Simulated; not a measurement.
## Amorphous B$_{40}$C$_{8}$H$_{24}$

The cell was made by melting and quenching with the CHGNet potential and then relaxed with DFT. The hot cell started wider than the set density and was brought back towards it in steps. It is the lowest in DFT energy of 2 quenches. It is a model cell: composition and starting density were chosen by hand, and all elements were melted together. No dispersion term was used.

Methods: PBE, scalar-relativistic without spin-orbit coupling; r2SCAN, scalar-relativistic without spin-orbit coupling; HSE06, scalar-relativistic without spin-orbit coupling. Geometry, pressure, stress and energy are those of the PBE run. Its sampling: a 2×2×2 Γ-centred mesh; Fermi-Dirac width 0.05 eV; no spin polarisation. Other functionals are single points at the zone centre (r2SCAN at 500 eV; exact exchange cut at the cell's faces), free to take moments where seeds were set. So small a spacing is near the smearing width and the bands' dispersion over the mesh, so it is a value of this cell and mesh.

The number of atoms in the cell is 72, the density (held, not predicted) comes out as 1.45 g/cm³ and the volume per atom is 8.79 Å^3. The pressure on a 2×2×2 Γ-centred mesh is -14.7 kbar, the largest force and stress component on that mesh (the relaxation ran on one k-point at (1/4, 1/4, 1/4)) comes out as 0.16 eV/Å and 2.4 GPa and the gap on a 2×2×2 Γ-centred mesh (PBE) is 0.29 eV. The gap at the zone centre (PBE) is 0.76 eV, the gap at the zone centre (r2SCAN) comes out as 0.88 eV and the gap at the zone centre (HSE06) is 1.40 eV.

Cut-offs for bonds: B-B 2.08 Å, B-C 1.96 Å, B-H 1.42 Å, C-C 1.66 Å, C-H 1.32 Å, H-H 0.90 Å.

```
Item                                                             Result
----------------------  -----------------------------------------------
Mean coordination of B  5.42 (6 with 4, 13 with 5, 19 with 6, 2 with 7)
Mean coordination of C              4.12 (2 with 3, 3 with 4, 3 with 5)
Mean coordination of H                       1.17 (20 with 1, 4 with 2)
Mean B-B bond                      1.808 Å (spread 0.100 Å, 85 counted)
Mean B-C bond                      1.633 Å (spread 0.066 Å, 25 counted)
```

Its density started from a set value of 1.45 g/cm³. Cooling (nominally 880 K/ps over its main leg) ran many orders faster than in experiment, which tends to leave more defects and strain. One small periodic cell is one sample of the glass; other quenches scatter about these values. The volume was held where the preparation left it, at a PBE pressure of -1.5 GPa (tension). Stress components on the final sampling reach 2.4 GPa. On a 2×2×2 Γ-centred mesh force components of up to 0.16 eV/Å stay, since the relaxation ran on one k-point at (1/4, 1/4, 1/4).
